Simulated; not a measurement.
Start of a relaxation of (GaP)5/(AlAs)3 wurtzite (10-10) superlattice on AlAs (GaP and AlAs held in this type, which need not be the stable form):

```xyz
32
Lattice="4.0421 0.0000 0.0000 0.0000 6.6429 0.0000 0.0000 0.0000 26.8331" Properties=species:S:1:pos:R:3 pbc="T T T"
Ga     0.0000     0.0000     0.0000
P      0.0000     2.4977     0.0000
Ga     2.0210     3.3215     1.0889
P      2.0210     5.8192     1.0889
Ga     2.0210     0.0000     3.2667
P      2.0210     2.4977     3.2667
Ga     0.0000     3.3215     4.3556
P      0.0000     5.8192     4.3556
Ga     0.0000     0.0000     6.5334
P      0.0000     2.4977     6.5334
Ga     2.0210     3.3215     7.6223
P      2.0210     5.8192     7.6223
Ga     2.0210     0.0000     9.8001
P      2.0210     2.4977     9.8001
Ga     0.0000     3.3215    10.8890
P      0.0000     5.8192    10.8890
Ga     0.0000     0.0000    13.0668
P      0.0000     2.4977    13.0668
Ga     2.0210     3.3215    14.1557
P      2.0210     5.8192    14.1557
Al     2.0210     0.0000    16.4112
As     2.0210     2.4977    16.4112
Al     0.0000     3.3215    17.5779
As     0.0000     5.8192    17.5779
Al     0.0000     0.0000    19.9111
As     0.0000     2.4977    19.9111
Al     2.0210     3.3215    21.0777
As     2.0210     5.8192    21.0777
Al     2.0210     0.0000    23.4109
As     2.0210     2.4977    23.4109
Al     0.0000     3.3215    24.5776
As     0.0000     5.8192    24.5776
```

Level of theory: PBE (plane waves to 420 eV, PAW). Spin–orbit coupling is left out. Its k-point mesh 6×4×1, Fermi–Dirac width 0.01 eV.

Held fixed: cell quantities a, b, angles; free forces relaxed under 0.02 eV/Å.

### Question
What does it relax into, and how much energy is released?

### Answer
The energy falls by 0.196 eV, and the end has space group Pmn2_1, which the start had and the run cannot lower.

```xyz
32
Lattice="4.0421 0.0000 0.0000 0.0000 6.6429 0.0000 0.0000 0.0000 26.9875" Properties=species:S:1:pos:R:3 pbc="T T T"
Ga     0.0000     0.0465    -0.0095
P      0.0000     2.5006    -0.0054
Ga     2.0210     3.3590     1.0612
P      2.0210     5.8259     1.0384
Ga     2.0210     0.0364     3.2719
P      2.0210     2.5094     3.3009
Ga     0.0000     3.3593     4.3660
P      0.0000     5.8289     4.3338
Ga     0.0000     0.0374     6.5701
P      0.0000     2.5081     6.6040
Ga     2.0210     3.3588     7.6670
P      2.0210     5.8295     7.6331
Ga     2.0210     0.0379     9.8712
P      2.0210     2.5074     9.9034
Ga     0.0000     3.3579    10.9652
P      0.0000     5.8308    10.9362
Ga     0.0000     0.0375    13.1759
P      0.0000     2.5044    13.1988
Ga     2.0210     3.3679    14.2466
P      2.0210     5.8221    14.2425
Al     2.0210    -0.0434    16.4981
As     2.0210     2.4565    16.5599
Al     0.0000     3.2906    17.7192
As     0.0000     5.7788    17.6755
Al     0.0000    -0.0350    20.0117
As     0.0000     2.4517    20.0497
Al     2.0210     3.2865    21.2129
As     2.0210     5.7731    21.1750
Al     2.0210    -0.0309    23.5054
As     2.0210     2.4574    23.5491
Al     0.0000     3.2780    24.7265
As     0.0000     5.7780    24.6647
```
